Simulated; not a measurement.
Terminations of the (10-1) face of monoclinic ZrO2 against the chemical potential of O. Δμ(O) runs from -5.13 eV (Zr-rich) to 0 (O-rich), a span set by the bulk's formation energy; reservoirs: ½ O2(g), hcp Zr. Values are surface energies in J/m², without vibrational terms. Labels give the top and bottom planes; other terminations than these are not in the comparison.

The numbers are results of PBE (plane waves to 420 eV, PAW), not measurements.

```
Δμ(O) (eV)  O / O (stoichiometric)  O + Zr / O + Zr (excess 1 Zr)
----------  ----------------------  -----------------------------
-5.13                         1.22                           1.48
-4.10                         1.22                           1.94
-3.08                         1.22                           2.40
-2.05                         1.22                           2.86
-1.03                         1.22                           3.32
0.00                          1.22                           3.78
```
